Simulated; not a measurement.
An input (r2SCAN/PAW, scalar-relativistic without spin-orbit coupling):

Input:
```yaml
crystal:
  lattice:
    - [2.7578762299, 0, 0]
    - [-1.378938115, 2.3883908756, 0]
    - [0, 0, 4.4628453839]
  atoms:
    - { symbol: Re, position: [0.3333333333, 0.6666666667, 0.75] }
    - { symbol: Re, position: [0.6666666667, 0.3333333333, 0.25] }
basis: { ecutwfc: 500, ecutrho_ratio: 4, xc_grid: 4, fft_grid_basis: typed }
kpoints: { mp_grid: { grid: [19, 19, 11] } }
hamiltonian:
  xc: r2scan
  dispersion: none
  pseudopotentials: { kind: paw }
scf: { occupations: { method: fermi_dirac, width: 0.05 }, convergence: { dr2_threshold: 0.0000000002 } }
output: { forces: true, stress: true }
checkpoint: { write: state.ck, write_every: 1000 }
```

**Question.** Which symmetry and how many k-points will the program report, and about how many plane waves at Γ?

**Answer.** Space group P63/mmc (ITA 194) with 24 operations, k-points 240 of 3971, and 713 plane waves at Γ.

Stability against distortions was not tested. The final runs are not spin-polarised. The cell was made from Cd by this change: Cd → Re. On relaxing, the cell shortened markedly along c, but Re stayed hexagonal close-packed. No dispersion term is included.
